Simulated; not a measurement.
Starting structure for a constructed model of the (111) surface of fcc Ir, a pseudomorphic layer of Cu in the host's stacking (bottom of the slab: a bare face, its two planes held).

```xyz
7
Lattice="2.7372 0.0000 0.0000 -1.3686 2.3705 0.0000 0.0000 0.0000 30.0000" Properties=species:S:1:pos:R:3 pbc="T T T"
Ir     0.0000     1.5803     8.2269
Ir     1.3686     0.7902    10.4618
Ir     0.0000     0.0000    12.6967
Ir     0.0000     1.5803    14.9316
Ir     1.3686     0.7902    17.1665
Ir     0.0000     0.0000    19.4014
Cu     0.0000     1.5803    21.7731
```

Level of theory: PBE (plane waves to 420 eV, PAW).

Model: 7-atom slab, 13.5 Å thick at the start with caps and adatoms (thin: gaps and levels are the slab's own), 16x16x1 mesh, Fermi-Dirac 0.1 eV, dipole correction, 2 atoms held, the rest relaxed; start symmetry kept, larger cells not searched; no spin, no spin-orbit, no U. Held atoms (counted from 1): 1, 2.

Task: Which atoms move most when this structure relaxes, how far, and what energy is gained?

Result: the energy falls by 0.15 eV. In PBE it is, or lies within 0.01 eV a 1x1 cell of, the lowest of the 2 structures of its composition computed so far; subsurface sites and larger cells were not tried. Moves over a fifth of the largest (Å, atoms counted from 1):

```tsv
atom	Δx	Δy	Δz
Cu7	0.00	0.00	-0.30
```

Path of the relaxation:

| step | E − E_final (eV) | largest force component (eV/Å) |
|---|---|---|
| 1 | 0.149 | 0.910 |
| 2 | 0.015 | 0.246 |
| 3 | 0.003 | 0.113 |
| 4 | 0.000 | 0.004 |
| 5 | 0.000 | 0.004 |
